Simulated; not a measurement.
Start from LiH in the rock salt structure (space group Fm-3m, No. 225; a = 4.0054 Å). Axes: x, y, z lie along the cube axes.

All numbers come from r2SCAN (PAW, without spin-orbit coupling).

A first run, uniaxial strain ε_yy = −0.84 %, gives secant values C11 ≈ 87 GPa and C12 ≈ 13 GPa from its stress. A second run applies isotropic strain +1.76 %.

**Question.** What does linear elasticity predict for the bulk modulus −ΔP/(ΔV/V₀) in the second run, and what does the run give?

**Answer.** Linear elasticity: (C11 + 2 C12)/3 = 38 GPa. The run gives 32 GPa; any difference comes from nonlinear terms at these strains and numerical noise.

No phonon test of stability was made.
